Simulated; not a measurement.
Abridged output:

```
Relaxation: its limit of steps is 50 (relax.max_steps)
Pseudopotential: Na, paw, valence charge 9
Crystal: 1 atoms, lattice volume = 37.020 Å³
Basis set: ecut = 420 eV, 693 PW (Γ), exchange–correlation on 50×50×50 points (8 copies of the dense FFT grid, shifted against one another)
Bands: 9, of which v1, the nominal top of the filled ones, is band 5 counted from 1 (4 counted from 0)
Symmetry: 8 space group operations
k-points: 1530 of 10648
Functional: x = pbe(κ = 0.804, μ = 0.2195149727645171), c = pbe(β = 0.06672455060314922)
SCF iter   1: F=—  HF=-1486.423697 eV  |F-HF|=—  |Δ(HF+E_count)|=         —  Δρ=4.76e-4  dr2=4.28e-5  ethr=1.77e-3  ⟨swp⟩=4.9  Hψ=88244  notcnv=0
SCF iter   2: F=—  HF=-1486.423576 eV  |F-HF|=—  |Δ(HF+E_count)|=   1.21e-4  Δρ=1.55e-4  dr2=6.77e-6  ethr=4.75e-7  ⟨swp⟩=2.2  Hψ=33547  notcnv=0
SCF 1 converged in 7 iterations: F = -1486.423601 eV  dr2 = 2.09e-11
relax step   1: F+E_penalty+E_count = -1486.42360144 eV  Δ(F+E_penalty+E_count) = +0.000e0 eV  max|allowed force component| = 0.000e0 eV/Å  Δτ_max = 0.0000 Å  (7 SCF iters, accepted)
SCF converged after 7 iterations
Free energy (F): -1486.423601 eV
Internal energy: -1486.408187 eV  (E = F + TS)
E sigma→0 (E₀):  -1486.415894 eV
Entropy (-TS):   -0.015415 eV (-15.415 meV/atom)
Fermi energy:    1.749847 eV
--- Forces (eV/Å), atoms counted from 1 ---
  atom   1  Na    -0.00000000     0.00000000     0.00000000
--- Stress (GPa, compression-positive) ---
        0.000444      -0.142808      -0.000000
       -0.142808       0.000444       0.000000
       -0.000000       0.000000       0.006430
  P = ⅓ Tr σ = 0.0024 GPa (0.024 kbar)
--- Relaxed structure (1 steps of the walk, 1 accepted, 0 SCFs on fresh bases) ---
  atoms:
    - { symbol: Na, position: [0.0, 0.0, 0.0] }
```

Q: What was computed, and what are the main results?

A: Na, 1 atom in the cell, with PBE/PAW, no spin-orbit coupling. The last SCF converged to F = -1486.423601 eV, or -1486.4236 eV per atom, at a pressure of 0.00 GPa. The total energy compares only with runs of the same code, potentials and settings.

The cells carry an imposed strain or load. Whether these cells are dynamically stable was not tested. The cell was made from Na in the bcc (W type) structure (space group Im-3m, No. 229) by this change: tensor shear ε_xy = +1.14 %.

Keys are those of the program.
